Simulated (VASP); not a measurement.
**TlBr: energy against strain**

TlBr (CsCl type, Pm-3m, 29.899 Å³/atom and stress up to 0.07 GPa in the relaxed cell, cube axes along x, y and z) under an equal strain ε along x and y, with z held. PBEsol in VASP (plane waves, PAW), 480 eV, 8×8×8 Γ-centred mesh, Gaussian smearing 0.05 eV; ions are relaxed, or left where forces stay under 0.02 eV/Å, within the symmetry of each cell. Against the start cell, which lies near the measured one, the relaxed cell differs by -5.9 % in volume; the values below rest on it.

Here s stands for strain and y for E less E0.

| strain (%) | E less E0 (meV/atom) |
|---|---|
| -1.50 | 3.33 |
| -1.00 | 1.59 |
| -0.50 | 0.49 |
| 0.00 | 0.00 |
| 0.50 | 0.09 |
| 1.00 | 0.76 |
| 1.50 | 1.97 |
| 3.00 | ? |

The 7 complete rows are fitted with a parabola, y against s. Least squares gives y = -0.003 - 0.4386·s + 1.1790·s². Residuals (row less fit): 0.022, -0.025, -0.021, 0.003, 0.018, 0.023, -0.022; standard error 0.027 (degrees of freedom: 4). Twice the quadratic coefficient over the volume, 2 × 1.1790 meV × 10⁴ × 0.1602 / 29.899 Å³, is the elastic constants 2(C11 + C12) = 126 ± 1 GPa (± standard error of the fit, which holds the terms cut off).

Q: Predict the withheld y at s = 3.00 from the fit, and compare with the calculation.

A: y = -0.003 - 0.4386 × 3.0 + 1.1790 × 3.0² = 9.292 meV/atom. The calculation gives 8.64 meV/atom, 0.652 meV/atom below the prediction (7.5 % of the range of y in the table). The row lies outside the fitted rows, so this is an extrapolation. From the scatter of the fitted rows alone, a prediction at this place has a standard error of 0.102 meV/atom, so the miss is 6.4 times that.

A polynomial of degree 3 through the 12 other runs of the series gives 8.64 there, so most of the miss is curvature that the fit leaves out. The primitive cell can neither tilt nor turn polar against its symmetry, as such crystals can under strain. Spin-orbit coupling is left out, which can shift these values for the heavy elements here. Rows are the converged runs of the series near zero and its far end, less any whose ions stayed unrelaxed beside relaxed ones; series whose fitted rows scatter by over a few per cent of the range, as at a crossing or softening among them, aren't shown in this form. Most that stay on the fit to the last digits aren't either.
